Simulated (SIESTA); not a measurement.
# Several settings converged on HfNi (Cm, 4 atoms in the cell)

```
HfNi
1.0
    1.59292    -4.89236     0.00000
    1.59292     4.89236     0.00000
    0.00000     0.00000     4.01472
Hf Ni
2 2
Direct
  0.86101   0.13899   0.76245
  0.13899   0.86101   0.25000
  0.58425   0.41575   0.75000
  0.41575   0.58425   0.25000
```

Base method: GGA PBEsol, numerical atomic orbitals DZP, PseudoDojo PBEsol standard norm-conserving potentials (rewritten from UPF to PSML) in SIESTA.

Base settings: XC.functional = GGA; XC.authors = PBEsol; potentials = PseudoDojo PBEsol standard; PAO.BasisSize = DZP; PAO.EnergyShift = 0.01 Ry; MeshCutoff = 350 Ry; kgrid.MonkhorstPack = 5 5 4; OccupationFunction = MP; OccupationMPOrder = 0; ElectronicTemperature = 1160.45 K.

Core times come from one kind of shared machine, to one figure; runs under 30 s give none.

**The k-point mesh**

The second cell is the first with its lattice scaled by 0.98.

Only quantities that move along the ladder and can be compared are tabulated.

| kgrid.MonkhorstPack | free energy less the last step's (meV/atom) | energy of the compressed cell less the first (meV/atom) | pressure (GPa) | largest difference of a force vector from the last step's (eV/Å) | core time / last (rough) |
|---|---|---|---|---|---|
| 2 2 2 | 123.82 | 17.26 | -2.44 | 0.591 | 0.8 |
| 3 3 3 | 19.66 | 13.08 | -3.07 | 0.413 | 0.7 |
| 5 5 4 | -4.18 | 10.54 | -3.47 | 0.066 | 0.5 |
| 6 6 4 | -6.42 | 9.58 | -3.63 | 0.032 | 0.7 |
| 10 10 8 | 0.00 | 10.09 | -3.53 | 0.000 | 1 |

Coarsest kgrid.MonkhorstPack that holds the pressure within 1 GPa of the last step, with all finer ones: 3 3 3; the step before is off by 1.1 GPa.

Coarsest kgrid.MonkhorstPack that holds the free energy within 5 meV/atom: not settled: the last two steps still differ by 6.4 meV/atom, over half the tolerance, so the ladder does not show it.

Coarsest kgrid.MonkhorstPack that holds the energy of the compressed cell less the first within 2 meV/atom of the last step, with all finer ones: 5 5 4; the step before is off by 3.0 meV/atom.

**Shifted k-point meshes**

Only quantities that move along the ladder and can be compared are tabulated.

```csv
kgrid.MonkhorstPack,free energy less the last step's (meV/atom),pressure (GPa),largest difference of a force vector from the last step's (eV/Å),core time / last (rough)
2 2 2 shifted by 0.5 0.5 0.5,5.51,-4.94,0.570,0.6
3 3 3 shifted by 0.5 0.5 0.5,25.18,-3.14,0.299,0.5
5 5 4 shifted by 0.5 0.5 0.5,11.56,-3.27,0.023,0.4
14 14 11 shifted by 0.5 0.5 0.5,0.00,-3.54,0.000,1
```

Coarsest kgrid.MonkhorstPack that holds the forces within 0.02 eV/Å: not settled: the last two steps still differ by 0.023 eV/Å, over half the tolerance, so the ladder does not show it.

Coarsest kgrid.MonkhorstPack that holds the free energy within 5 meV/atom: not settled: the last two steps still differ by 12 meV/atom, over half the tolerance, so the ladder does not show it.

Coarsest kgrid.MonkhorstPack that holds the pressure within 1 GPa of the last step, with all finer ones: 3 3 3 shifted by 0.5 0.5 0.5; the step before is off by 1.4 GPa.

**The k-point mesh at a smearing width of 0.02 eV**

In this ladder: ElectronicTemperature = 232.09 K.

Only quantities that move along the ladder and can be compared are tabulated.

```tsv
kgrid.MonkhorstPack	free energy less the last step's (meV/atom)	pressure (GPa)	largest difference of a force vector from the last step's (eV/Å)	core time / last (rough)
4 4 3	-18.55	-3.79	0.040	0.3
6 6 4	-5.74	-3.62	0.024	0.4
8 8 6	-0.79	-3.50	0.008	0.3
14 14 11	0.00	-3.54	0.000	1
```

Coarsest kgrid.MonkhorstPack that holds the pressure within 0.2 GPa of the last step, with all finer ones: 6 6 4, at about 0.4 of the last step's time; the step before is off by 0.25 GPa.

Coarsest kgrid.MonkhorstPack that holds the free energy within 2 meV/atom of the last step, with all finer ones: 8 8 6, at about 0.3 of the last step's time; the step before is off by 5.7 meV/atom.

Coarsest kgrid.MonkhorstPack that holds the forces within 0.02 eV/Å of the last step, with all finer ones: 8 8 6, at about 0.3 of the last step's time; the step before is off by 0.024 eV/Å.

On the base run: the starting cell comes from a database of computed structures (which also holds hypothetical and non-ambient phases and stackings), without a prior relaxation at this level. Its lattice was rescaled by up to half a per cent. One atom was moved a little off its site on purpose. Spin polarisation is off. Values carry the incompleteness of an atom-centred basis. In the base run, with a pressure of about -3 GPa the cell is away from its equilibrium volume at this level. Without a gap this mesh is coarse (it stands for a supercell whose shortest vector is 16 Å).
